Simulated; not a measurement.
## HgTe: Te vacancy

The parent structure is an 8-atom supercell of HgTe in the zinc blende structure (space group F-43m, No. 216; a = 6.5099 Å) at its relaxed geometry.

Perturbation: one Te atom is removed, atoms relaxed at fixed cell, starting from a slightly rattled geometry.

Calculations: PBEsol (PAW; 420 eV plane waves; without spin-orbit coupling), earlier PAW set. Γ-centred 4×4×4 mesh, Fermi–Dirac width 0.05 eV.

| quantity | base | changed | shift |
|---|---|---|---|
| pressure | 0.0 GPa | -1.5 GPa | -1.5 GPa |
| mean distance from the defect site to its nearest host atoms | 2.82 Å | 2.80 Å | -0.02 Å |

The small shift of the mean distance hides a large rearrangement: one Hg atom moves far into the vacancy while the other three move away from it, and the two nearly cancel in the mean. In so small a cell the defect repeats every few ångströms: this is an ordered compound, not a dilute defect. All final runs are without spin polarisation. The defect cell is not spin-polarised.
